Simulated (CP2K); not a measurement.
Checking a run of CP2K on ZnS (P6_3mc, 12 atoms in the cell). The aim is a self-consistent single point with DFT PBE, GPW, DZVP-MOLOPT-SR-GTH basis, GTH-PBE potentials (GTH_POTENTIALS).

Cell that was meant: a = 3.8080 Å, b = 3.8080 Å, c = 18.6787 Å, α = 90.00°, β = 90.00°, γ = 120.00°.

Part of the input:

```
      EPS_DEFAULT 1E-10
    &END QS
    &MGRID
      CUTOFF 40
      REL_CUTOFF 50
      NGRIDS 5
    &END MGRID
```

Output, abridged:

```
 GLOBAL| Method name                                                        CP2K
   [... lines left out ...]
                        No outer SCF

 Extrapolation method: initial_guess

 Number of electrons:                                                        108
 Number of occupied orbitals:                                                 54
 Number of molecular orbitals:                                                72

 Number of orbital functions:                                                228
 Number of independent orbital functions:                                    228
 SCF WAVEFUNCTION OPTIMIZATION

  Step     Update method      Time    Convergence         Total energy    Change
     1 NoMix/Diag. 0.40E+00      -     1.80505134      -429.1435549598 -4.29E+02
     2 Broy./Diag. 0.40E+00      -     1.15256471      -451.4862589111 -2.23E+01
     3 Broy./Diag. 0.40E+00      -     0.49233980      -436.8355738392  1.47E+01
     4 Broy./Diag. 0.40E+00      -     0.56404916      -435.5568600625  1.28E+00
     5 Broy./Diag. 0.40E+00      -     0.18882747      -434.6985260673  8.58E-01
     6 Broy./Diag. 0.40E+00      -     0.08093664      -433.7653389067  9.33E-01
   [... 16 lines left out ...]
    23 Broy./Diag. 0.40E+00      -     0.00000676      -433.7192118298 -8.27E-07
    24 Broy./Diag. 0.40E+00      -     0.00000172      -433.7192128770 -1.05E-06
    25 Broy./Diag. 0.40E+00      -     0.00000132      -433.7192149826 -2.11E-06
    26 Broy./Diag. 0.40E+00      -     0.00000097      -433.7192172642 -2.28E-06
  *** SCF run converged in    26 steps ***

  Overlap energy of the core charge distribution:               0.00000000985265
  Self energy of the core charge distribution:               -622.97908637121998
  Core Hamiltonian energy:                                    170.92918372493801
  Hartree energy:                                              88.25112849307250
  Exchange-correlation energy:                                -69.92044312081261

  Total energy:                                              -433.71921726416940

 ENERGY| Total FORCE_EVAL ( QS ) energy [hartree]           -433.719217811277417

 FORCES| Atomic forces [hartree/bohr]
 FORCES|   Atom     x               y               z               |f|
   [... lines left out ...]
 STRESS|                        x                   y                   z
 STRESS|      x        2.80756707499E+06  -5.60697313207E+05  -8.56901337708E-03
 STRESS|      y       -5.60697313207E+05   2.16013003919E+06   5.81835294130E-03
 STRESS|      z       -8.56901337708E-03   5.81835294130E-03   3.92712278246E+06
 STRESS| 1/3 Trace                                             2.96493996555E+06
```

Can these results be used? Check the input.

The run is not sound. The fault is a basis or grid far too coarse for these potentials. The error of an incomplete plane-wave basis or grid does not cancel at such settings. To fix it, restore the cutoff that the potentials need and check convergence. The run converged in 26 iterations without an error; against the sound input the free energy falls by 20.2 eV/atom, the pressure goes from 2.68 to 296.5 GPa and the largest force goes from 0.019 to 80.13 eV/Å.

The sound input it was made from differs as follows (other fixes are possible):
```diff
-      CUTOFF 40
+      CUTOFF 600
```

With that input, the run converged in 15 iterations: free energy E − TS -11559.1550 eV; top of the valence band (on the code's own zero) 3.36 eV; gap on the k-point mesh 2.15 eV; pressure 2.68 GPa; largest force (vector length) 0.019 eV/Å (DFT PBE, GPW, DZVP-MOLOPT-SR-GTH basis, GTH-PBE potentials (GTH_POTENTIALS)).

On the sound input: the starting cell comes from a database of computed structures (which also holds hypothetical and non-ambient phases and stackings), without a prior relaxation at this level. Values carry the incompleteness of an atom-centred basis.
